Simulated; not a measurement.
## ZnS: response to strain

The reference is ZnS in the zinc blende structure (space group F-43m, No. 216; a = 5.443 Å). Axes: x, y, z lie along the cube axes.

Strains are applied to the cell and any free atomic positions relax; under biaxial strain the out-of-plane vector relaxes too; under stress the whole cell relaxes.

The values are results of PBE (PAW, no SOC), earlier PAW set, not measurements.

Notes on the quantities. energy relative to the base: free energy F; pressure: mean of the normal stresses, compression positive.

| variant | energy relative to the base | space group | pressure | band gap |
|---|---|---|---|---|
| base | 0 meV/atom | F-43m (No. 216) | 0.01 GPa | 2.01 eV |
| biaxial strain −0.83 %, plane normal [001], relaxed out of plane | +0.8 meV/atom | I-4m2 (No. 119) | 0.50 GPa | 2.02 eV |
| biaxial strain −4.52 %, plane normal [110], relaxed out of plane | +36 meV/atom | Imm2 (No. 44) | 4.26 GPa | 1.96 eV |
| biaxial strain +1.49 %, plane normal [111], relaxed out of plane | +4.0 meV/atom | R3m (No. 160) | -1.39 GPa | 1.84 eV |
| isotropic strain −5.42 % | +140 meV/atom | F-43m (No. 216) | 16.86 GPa | 2.75 eV |
| uniaxial strain ε_zz = −0.18 % | 0.0 meV/atom | I-4m2 (No. 119) | 0.13 GPa | 2.01 eV |
| tensor shear ε_xz = −0.79 % | +0.7 meV/atom | Imm2 (No. 44) | 0.01 GPa | 1.97 eV |
| uniaxial stress, 0.5 GPa tension along x | +0.3 meV/atom | I-4m2 (No. 119) | – | 1.99 eV |
| tensor shear ε_xz = +0.48 % | +0.3 meV/atom | Imm2 (No. 44) | 0.01 GPa | 1.99 eV |
| tensor shear ε_xy = −1.38 % | +2.2 meV/atom | Imm2 (No. 44) | 0.02 GPa | 1.93 eV |

Beyond what the load breaks, stability against distortions was not tested.
